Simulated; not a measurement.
Bare Co wire along [0001], 10 atoms a period

The numbers are results of PBE (plane waves to 420 eV, PAW), not measurements. Mesh 1×1×16. Collinear spin, started with parallel moments, and moments remain. One-dimensional cell, images about 11 Å apart. An idealised model, cut from the bulk lattice. Symmetry and one short period hold its shape; lower forms weren't sought. No Hubbard term is applied. Fermi–Dirac width 0.05 eV. Buckling under compression is shut out by symmetry and the short period.

```
Item                                                            Value
-----------------------------------------------  --------------------
period along the axis (10 atoms)                              3.602 Å
largest distance between nuclei across the axis                4.90 Å
energy over the bulk Co                                +1353 meV/atom
net spin moment                                     19.08 μB a period
PBE gap                                          none (under 0.01 eV)
work function (PBE)                                           4.06 eV
axial stiffness dF/dε                                           30 nN
```

```yaml
crystal:
  lattice:
    - [16.00000, 0.00000, 0.00000]
    - [0.00000, 15.50000, 0.00000]
    - [0.00000, 0.00000, 3.60233]
  atoms:
    - { symbol: Co, position: [0.34689, 0.50848, 0.00000] }
    - { symbol: Co, position: [0.43069, 0.35894, 0.00000] }
    - { symbol: Co, position: [0.41763, 0.45098, 0.50000] }
    - { symbol: Co, position: [0.41624, 0.63243, 0.00000] }
    - { symbol: Co, position: [0.50000, 0.50006, 0.00000] }
    - { symbol: Co, position: [0.50000, 0.59828, 0.50000] }
    - { symbol: Co, position: [0.56931, 0.35894, 0.00000] }
    - { symbol: Co, position: [0.58237, 0.45098, 0.50000] }
    - { symbol: Co, position: [0.58376, 0.63243, 0.00000] }
    - { symbol: Co, position: [0.65311, 0.50848, 0.00000] }
```
